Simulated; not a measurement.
Consider MoTe$_{2}$ in the 2H-MoS2 type structure (space group P6_3/mmc, No. 194; a = 3.497 Å, c = 13.696 Å; layered, stacked along the Cartesian z axis).

The values are results of PBE-D3(BJ) (PAW; 420 eV plane waves; scalar-relativistic without spin-orbit coupling), not measurements.

Before the change:

The band gap comes out as 0.60 eV. The shortest interatomic distance comes out as 2.716 Å.

Perturbation: the layers are restacked (one layer a cell, next layer not shifted, start P-6m2; a/√3 is a third of the long diagonal of a hexagonal layer's cell, and shifts in brackets are in units of the in-plane vectors) and relaxed.

Starting cell:

```
CELL_PARAMETERS angstrom
     -1.74831    -3.02815     0.00000
     -1.74831     3.02815     0.00000
      0.00000     0.00000    -6.84792
ATOMIC_POSITIONS crystal
  Te 0.33333 0.66667 0.00000
  Mo 0.66667 0.33333 0.73465
  Te 0.33333 0.66667 0.46930
```

**Question.** Estimate the effect on the band gap.

**Answer.** The band gap increases by 0.28 eV to 0.88 eV.

**Question.** What happens to the gap character?

**Answer.** The gap character (in this cell's own zone, which can be folded) is indirect, H → K–Γ (44 % along).

**Question.** What does the calculation give for the energy relative to the base after the change?

**Answer.** The energy increases by 54 meV/atom.

**Question.** Predict the new shortest interatomic distance.

**Answer.** The shortest interatomic distance is nearly the same (2.716 Å against 2.717 Å).

With Te present, leaving out spin-orbit coupling can change the band edges. Whether these cells are dynamically stable was not tested. The program warned that a D3 coordination switch lies within reach, so dispersion energies are less smooth here. Labels are those of the standard path for the cell's own space group.
